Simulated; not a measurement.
Consider a 32-atom cell of (Ga,In)As started in the zinc blende structure, site fractions Ga 0.625, In 0.375, short-range order -0.07 among the nearest mixed sites of the first mixed sublattice (0 is random, a negative value favours unlike neighbours), space group Pm at the end. Its start:

```
CELL_PARAMETERS angstrom
     -5.92279     5.92229     5.92310
      5.92404    -5.92199     5.92404
      5.92310     5.92229    -5.92279
ATOMIC_POSITIONS crystal
  Ga 0.00082 0.25661 0.75082
  Ga 0.99782 0.49708 0.49478
  Ga 0.99954 0.74436 0.24954
  In 0.25629 0.00330 0.75253
  In 0.00253 0.00330 0.00629
  Ga 0.25362 0.25695 0.50362
  Ga 0.24478 0.49708 0.24782
  Ga 0.49954 0.74436 0.74954
  In 0.24651 0.74250 0.99651
  In 0.50253 0.00330 0.50629
  Ga 0.50082 0.25661 0.25082
  Ga 0.74478 0.49708 0.74782
  Ga 0.49782 0.49708 0.99478
  In 0.74651 0.74250 0.49651
  In 0.75629 0.00330 0.25253
  Ga 0.75362 0.25695 0.00362
  As 0.25230 0.48757 0.00230
  As 0.24823 0.73607 0.73610
  As 0.23632 0.00131 0.48632
  As 0.51362 0.26326 0.01205
  As 0.26205 0.26326 0.26362
  As 0.50044 0.49864 0.75044
  As 0.48610 0.73607 0.49823
  As 0.73632 0.00131 0.98632
  As 0.49903 0.01265 0.24903
  As 0.76205 0.26326 0.76362
  As 0.75230 0.48757 0.50230
  As 0.98610 0.73607 0.99823
  As 0.74823 0.73607 0.23610
  As 0.99903 0.01265 0.74903
  As 0.01362 0.26326 0.51205
  As 0.00044 0.49864 0.25044
```

The mixing enthalpy is taken against the end members in the zinc blende type, relaxed in the same cell and mesh.

Level of theory: PBE (plane waves to 420 eV, PAW). Spin–orbit coupling is left out; PBE gaps are too small against experiment. Its k-point mesh 3×3×3, Fermi–Dirac width 0.01 eV.

```csv
end member,weight,volume per atom (Å³),PBE gap (eV)
GaAs,0.625,23.70,0.16
InAs,0.375,29.65,0.00
```

Predict the alloy's volume, bond lengths, mixing enthalpy and gap.


* **volume per atom**: 25.81 Å³
* **As–Ga bonds (within 1.22 times the sum of covalent radii)**: 2.507 Å on average, from 2.483 to 2.542 (40)
* **As–In bonds (within 1.22 times the sum of covalent radii)**: 2.652 Å on average, from 2.639 to 2.667 (24)
* **mixing enthalpy per site of the mixed sublattice**: 30 meV
* **departure of the mean lattice parameter from Vegard's line**: under 0.15 %, inside the noise of the relaxations
* **PBE gap over the mesh and listed points off it**: closed or nearly so
